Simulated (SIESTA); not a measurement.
Input and output of a self-consistent single point for KBr (Fm-3m, 2 atoms in the cell) (SIESTA)

Method of the run: GGA PBE, numerical atomic orbitals TZP, PseudoDojo PBE standard norm-conserving potentials (rewritten from UPF to PSML) (SIESTA).

Input as run:

```
# files in the folder: K.psml Br.psml (PseudoDojo PBE standard)
SystemName  KBr
SystemLabel kbr

NumberOfAtoms                2
NumberOfSpecies              2
%block ChemicalSpeciesLabel
  1 19 K
  2 35 Br
%endblock ChemicalSpeciesLabel
LatticeConstant              4.643570 Ang
%block LatticeVectors
     0.000000000    0.707106817    0.707106817
     0.707106817    0.000000000    0.707106817
     0.707106817    0.707106817    0.000000000
%endblock LatticeVectors
AtomicCoordinatesFormat      Ang
%block AtomicCoordinatesAndAtomicSpecies
     0.000000000    0.000000000    0.000000000  1
     3.283500000    3.283500000    3.283500000  2
%endblock AtomicCoordinatesAndAtomicSpecies

XC.functional                GGA
XC.authors                   PBE
PAO.BasisSize                TZP
PAO.EnergyShift              0.005 Ry
MeshCutoff                   400 Ry
%block kgrid.MonkhorstPack
    7   0   0  0.0
    0   7   0  0.0
    0   0   7  0.0
%endblock kgrid.MonkhorstPack
OccupationFunction           FD
ElectronicTemperature        10.0 meV

MaxSCFIterations             150
SCF.Mixer.Method             Pulay
SCF.Mixer.Weight             0.25
SCF.Mixer.History            6
SCF.DM.Tolerance             1.0E-04
Diag.ParallelOverK           true
WriteForces                  true
```

Output, abridged:

```
reinit: Reading from file input.fdf

reinit: System Name: KBr
reinit: System Label: kbr

coor:   Atomic-coordinates input format  =     Cartesian coordinates
coor:                                          (in Angstroms)

siesta: Atomic coordinates (Bohr) and species
siesta:      0.00000   0.00000   0.00000  1        1
siesta:      6.20492   6.20492   6.20492  2        2

siesta: System type = bulk

initatomlists: Number of atoms, orbitals, and projectors:      2    27    36

siesta: ******************** Simulation parameters ****************************
redata: Spin configuration                          = none
redata: Time-Reversal Symmetry                      = T
redata: Number of Atomic Species                    =        2
redata: Mesh Cutoff                                 =   400.0000 Ry
redata: Net charge of the system                    =     0.0000 |e|
redata: Min. number of SCF Iter                     =        0
redata: Max. number of SCF Iter                     =      150
redata: SCF convergence failure will abort job
redata: SCF mix quantity                            = Hamiltonian
redata: Mix DM or H after convergence               =   F
redata: Recompute H after scf cycle                 =   F
redata: Mix DM in first SCF step                    =   T
redata: No kicks to SCF
redata: DM Mixing Weight for Kicks                  =     0.5000
redata: Require Harris convergence for SCF          =   F
redata: Harris energy tolerance for SCF             =     0.000100 eV
redata: Require DM convergence for SCF              =   T
redata: DM tolerance for SCF                        =     0.000100
redata: Require EDM convergence for SCF             =   F
redata: EDM tolerance for SCF                       =     0.001000 eV
redata: Require H convergence for SCF               =   T
redata: Hamiltonian tolerance for SCF               =     0.001000 eV
redata: Require (free) Energy convergence for SCF   =   F
redata: (free) Energy tolerance for SCF             =     0.000100 eV
redata: Using DFT-D3 dispersion                     =   F
redata: Using Saved Data (generic)                  =   F
redata: Method of Calculation                       = Diagonalization
redata: Electronic Temperature                      =   116.0452 K
redata: Number of TDED substeps                     =        3
redata: Dynamics option                             = Single-point calculation
redata: Save all siesta data in one NC              =   F
redata: ***********************************************************************

%block SCF.Mixers
  Pulay
%endblock SCF.Mixers

%block SCF.Mixer.Pulay
  # Mixing method
  method pulay
  variant stable

  # Mixing options
  weight 0.2500
  weight.linear 0.2500
  history 6
%endblock SCF.Mixer.Pulay

DM_history_depth set to one: no extrapolation allowed by default for geometry relaxation
Size of DM history Fstack: 1
Total number of electrons:    16.000000
Total ionic charge:    16.000000

* ProcessorY, Blocksize:    1  28

* Orbital distribution balance (max,min):    27    27

 Kpoints in:          196 . Kpoints trimmed:          172

siesta: k-grid: Number of k-points = 172
siesta: k-points from Monkhorst-Pack grid
siesta: k-cutoff (effective) =    16.252 Ang
siesta: k-point supercell and displacements
siesta: k-grid:     7     0     0      0.000
siesta: k-grid:     0     7     0      0.000
siesta: k-grid:     0     0     7      0.000

diag: Algorithm                                     = D&C
diag: Parallel over k                               =   F
diag: Use parallel 2D distribution                  =   F
diag: Parallel block-size                           = 28
diag: Parallel distribution                         =     1 x     1
diag: Used triangular part                          = Lower
diag: Absolute tolerance                            =  0.100E-15
diag: Orthogonalization factor                      =  0.100E-05
diag: Memory factor                                 =  1.0000

superc: Internal auxiliary supercell:     7 x     7 x     7  =     343
superc: Number of atoms, orbitals, and projectors:    686   9261  12348

                        Single-point calculation

superc: Internal auxiliary supercell:     7 x     7 x     7  =     343
superc: Number of atoms, orbitals, and projectors:    686   9261  12348

outcell: Unit cell vectors (Ang):
        0.000000    3.283500    3.283500
        3.283500    0.000000    3.283500
        3.283500    3.283500    0.000000

outcell: Cell vector modules (Ang)   :    4.643570    4.643570    4.643570
outcell: Cell angles (23,13,12) (deg):     60.0000     60.0000     60.0000
outcell: Cell volume (Ang**3)        :     70.8013
new_DM -- step:     1
Initializing Density Matrix...

Attempting to read DM from file... Failed...
DM filled with atomic data:

InitMesh: MESH = 48 x 48 x 48 = 110592
InitMesh: Mesh cutoff (required, used) =   400.000   442.967 Ry

stepf: Fermi-Dirac step function

        iscf     Eharris(eV)        E_KS(eV)     FreeEng(eV)     dDmax    Ef(eV) dHmax(eV)
   scf:    1    -1249.404283    -1248.702154    -1248.702154  1.007409 -5.891813  1.946200
   scf:    2    -1248.872364    -1248.793187    -1248.793187  0.047882 -6.380518  1.215482
   scf:    3    -1248.856860    -1248.833055    -1248.833055  0.062506 -7.043557  0.255229
   scf:    4    -1248.835535    -1248.834451    -1248.834451  0.040535 -3.725522  0.027471
   scf:    5    -1248.827267    -1248.831382    -1248.831382  0.037484 -3.890581  0.291477
   scf:    6    -1248.836377    -1248.834492    -1248.834492  0.036487 -3.699033  0.000514
   scf:    7    -1248.834492    -1248.834492    -1248.834492  0.000088 -3.698482  0.000859

SCF Convergence by DM+H criterion
max |DM_out - DM_in|         :     0.0000883993
max |H_out - H_in|      (eV) :     0.0008585596
SCF cycle converged after 7 iterations

Using DM_out to compute the final energy and forces

siesta: E_KS(eV) =            -1248.8345

siesta: E_KS - E_eggbox =     -1248.8345

siesta: Atomic forces (eV/Ang):
     1    0.000000    0.000000    0.000000
     2    0.000000    0.000000    0.000000
   Tot    0.000000    0.000000    0.000000
   Max    0.000000
   Res    0.000000    sqrt( Sum f_i^2 / 3N )
   Max    0.000000    constrained

Stress tensor Voigt[x,y,z,yz,xz,xy] (kbar):      -15.14      -15.14      -15.14       -0.00       -0.00       -0.00
(Free)E + p*V (eV/cell)    -1248.1653
Target enthalpy (eV/cell)    -1248.8345

siesta: Program's energy decomposition (eV):
siesta: Ebs     =      -270.391797
siesta: Eions   =      2241.690630
siesta: Ena     =       727.299756
siesta: Ekin    =       399.582764
siesta: Enl     =       174.236442
siesta: Eso     =         0.000000
siesta: Edftu   =         0.000000
siesta: DEna    =         7.822625
siesta: DUscf   =         0.199443
siesta: DUext   =         0.000000
siesta: Ex      =      -293.163283
siesta: Ec      =       -23.121608
siesta: Exc     =      -316.284891
siesta: Eharris =     -1248.834492
siesta: Etot    =     -1248.834492
siesta: FreeEng =     -1248.834492

siesta: Stress tensor (static) (eV/Ang**3):
siesta:    -0.009452   -0.000002   -0.000002
siesta:    -0.000002   -0.009452   -0.000002
siesta:    -0.000002   -0.000002   -0.009452

siesta: Cell volume =         70.801272 Ang**3

siesta: Pressure (static):
siesta:                Solid            Molecule  Units
siesta:           0.00010294          0.00010294  Ry/Bohr**3
siesta:           0.00945196          0.00945196  eV/Ang**3
siesta:          15.14371690         15.14371714  kBar
```

The run converged in 7 iterations.

The starting cell has typed, rounded lattice constants, without a prior relaxation at this level. Its lattice was rescaled by up to half a per cent. Values carry the incompleteness of an atom-centred basis.
